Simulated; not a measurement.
Take TlCl in the CsCl type structure (space group Pm-3m, No. 221) as the base.

```
TlCl
1.0
    3.90007     0.00000     0.00000
    0.00000     3.90007     0.00000
    0.00000     0.00000     3.90007
Tl Cl
1 1
Direct
  0.00000   0.00000   0.00000
  0.50000   0.50000   0.50000
```

Cartesian axes are those of the cell as printed.

Computed with PBE, no spin-orbit coupling.

Before the change:

| Item | Value |
|---|---|
| Volume per atom | 29.66 Å³ |
| Pressure | 0.00 GPa |
| Electron mass | 0.18 mₑ along k, 0.31 mₑ across (at X) |

Modification: compressive biaxial strain of 0.42 % in the plane normal to [111], as in epitaxy on a mismatched substrate; the out-of-plane cell vector and the atoms relax.

Problem. How does this affect the volume per atom, pressure and electron mass?

Solution. The volume per atom drops by 0.09 Å³ to 29.57 Å³; the pressure (mean of the normal stresses, compression positive) goes from zero to 0.07 GPa; the electron mass remains 0.18 mₑ along k, 0.31 mₑ across (at X).

Spin-orbit coupling, missing from the scalar runs, can matter with Tl. The levels and masses belong to the bands next to the band gap. Masses are band curvatures over ±0.01 Å⁻¹ around the edge. Along k means along the line from Γ to the band edge. No phonon test of stability was made.
